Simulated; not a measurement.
A structure of PtTe2 on PtTe2 (PtTe2 octahedral (1T); facing atoms over hollows or bridges) off equilibrium:

```
CELL_PARAMETERS angstrom
      3.97348     0.00000     0.00000
     -1.98674     3.44113     0.00000
      0.00000     0.00000    26.66000
ATOMIC_POSITIONS crystal
  Te 0.66667 0.33333 0.33758
  Pt 0.00000 0.00000 0.38972
  Te 0.33333 0.66667 0.44186
  Te 0.00000 0.00000 0.55814
  Pt 0.33333 0.66667 0.61028
  Te 0.66667 0.33333 0.66242
```

Calculation: PBE+D3(BJ) (plane waves to 420 eV, PAW). Spin–orbit coupling is left out. Its k-point mesh 12×12×1, Fermi–Dirac width 0.05 eV. A dipole correction is on.

Question: What forces act on the atoms (eV/Å, in the order given)?

Answer: 
```
atom     Fx     Fy      Fz
----  -----  -----  ------
Te1   0.000  0.000  -0.257
Pt2   0.000  0.000   0.103
Te3   0.000  0.000   0.272
Te4   0.000  0.000  -0.272
Pt5   0.000  0.000  -0.103
Te6   0.000  0.000   0.257
```
